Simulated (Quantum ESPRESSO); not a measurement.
Convergence test for Mg14CdSi (P-6m2, 16 atoms in the cell)

```
Mg14CdSi
1.0
    6.29113     0.00000     0.00000
   -3.14557     5.44828     0.00000
    0.00000     0.00000    10.37565
Mg Cd Si
14 1 1
Direct
  0.99898   0.49949   0.00000
  0.50051   0.00102   0.00000
  0.50051   0.49949   0.00000
  0.00023   0.50011   0.50000
  0.49989   0.99977   0.50000
  0.49989   0.50011   0.50000
  0.16531   0.83469   0.24882
  0.66938   0.83469   0.75118
  0.16531   0.33062   0.24882
  0.16531   0.83469   0.75118
  0.66938   0.83469   0.24882
  0.16531   0.33062   0.75118
  0.66667   0.33333   0.25120
  0.66667   0.33333   0.74880
  0.00000   0.00000   0.50000
  0.00000   0.00000   0.00000
```

Computed with LDA (PZ), GBRV 1.5 ultrasoft (LDA) pseudopotentials (plane waves; Quantum ESPRESSO).

The starting cell comes from a database of computed structures (which also holds hypothetical and non-ambient phases and stackings), without a prior relaxation at this level. Its lattice was rescaled by a random factor within 2.5 % of one. In the base run, with a pressure of about -3 GPa the cell is away from its equilibrium volume at this level.

Held fixed: occupations = smearing; smearing = fd; degauss = 0.0036749 Ry; potentials = {Mg: mg_lda_v1.4.uspp.F.UPF, Cd: cd_lda_v1.uspp.F.UPF, Si: si_lda_v1.uspp.F.UPF}; K_POINTS = automatic 6 6 3 0 0 0; conv_thr = 1e-09 Ry; mixing_beta = 0.3. Moved along with it: ecutrho.

ΔF is the free energy per atom less that of the last row (70 Ry).

| ecutwfc | ΔF (meV/atom) | pressure (GPa) | largest force (eV/Å) | plane waves | iterations |
|---|---|---|---|---|---|
| 16 Ry | 21578.9 | -564.26 | 0.143 | 2617 | 13 |
| 20 Ry | 5571.5 | -187.88 | 0.110 | 3693 | 12 |
| 24 Ry | 1352.3 | -60.38 | 0.109 | 4785 | 12 |
| 28 Ry | 289.6 | -18.85 | 0.104 | 6030 | 13 |
| 32 Ry | 54.2 | -6.52 | 0.105 | 7391 | 13 |
| 36 Ry | 14.2 | -3.51 | 0.105 | 8774 | 13 |
| 40 Ry | 10.4 | -3.05 | 0.105 | 10290 | 13 |
| 46 Ry | 8.9 | -3.11 | 0.105 | 12678 | 13 |
| 52 Ry | [?] | -3.14 | 0.105 | 15267 | 13 |
| 60 Ry | [?] | -3.12 | 0.106 | 18870 | 13 |
| 70 Ry | 0.00 | -3.09 | 0.106 | 23774 | 13 |

Task: What belongs in the gaps?

Result: 
- 52 Ry, ΔF (meV/atom): 6.0
- 60 Ry, ΔF (meV/atom): 2.8
